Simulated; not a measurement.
H2S on the (0001) surface of beta Si3N4 (outer Si closed by NH2 and outer N by H; a constructed slab, bottom: 4 N + 3 Si), one in a cell of 51 Å², energies for each. Energies are against H2S(g), without zero-point or thermal terms; each row is named by its start (#2, #3: further inequivalent places of a kind).

Host crystal: beta Si3N4, with a band gap (PBE, scalar-relativistic without spin-orbit coupling).

Computed with PBE with D3(BJ) dispersion (plane waves to 420 eV, PAW).

Model: 55-atom slab, 9.0 Å thick at the start with caps and adatoms under the adsorbate (thin: gaps and levels are the slab's own), 3x3x1 mesh, Fermi-Dirac 0.01 eV, dipole correction, 26 atoms held, the rest relaxed; each run with such symmetry as its start has; no spin, no spin-orbit, no U.

A negative adsorption energy means that the adsorbate is more stable on the surface than in its reference. Starts that drift may end in the same place. Heights count from the host atoms within 0.3 Å of the top one.

```tsv
starting site	E_ads (eV)	height (Å)	nearest host atom (Å)	bonded to	change of the vacuum step (eV)	lateral drift (Å)
top H	-0.32	1.50	H 2.87	none within bonding distance	0.75	2.6
top H #2	-0.29	1.76	H 3.05	none within bonding distance	0.95	1.8
hollow H-H-H	-0.32	1.51	H 2.88	none within bonding distance	0.72	1.9
```
